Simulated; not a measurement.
Start of a relaxation of zinc blende BP, (111) cell, strained to SiC (held in plane at the lattice of SiC):

```xyz
6
Lattice="3.0970 0.0000 0.0000 -1.5485 2.6821 0.0000 0.0000 0.0000 8.0867" Properties=species:S:1:pos:R:3 pbc="T T T"
B      0.0000     0.0000     0.0000
P      0.0000     0.0000     2.0217
B      0.0000     1.7881     2.6955
P      0.0000     1.7881     4.7172
B      1.5485     0.8940     5.3911
P      1.5485     0.8940     7.4128
```

Calculation: PBE (plane waves to 420 eV, PAW). Spin–orbit coupling is left out. Its k-point mesh 12×12×4, Fermi–Dirac width 0.01 eV.

Held fixed: cell quantities a, b, angles; free forces relaxed under 0.01 eV/Å.

Q: What does it relax into, and how much energy is released?

A: The energy falls by 0.054 eV, and the end has space group R3m, which the start had and the run cannot lower.

```xyz
6
Lattice="3.0970 0.0000 0.0000 -1.5485 2.6821 0.0000 0.0000 0.0000 7.9394" Properties=species:S:1:pos:R:3 pbc="T T T"
B      0.0000     0.0000     0.0115
P      0.0000     0.0000     1.9733
B      0.0000     1.7881     2.6580
P      0.0000     1.7881     4.6198
B      1.5485     0.8940     5.3044
P      1.5485     0.8940     7.2662
```
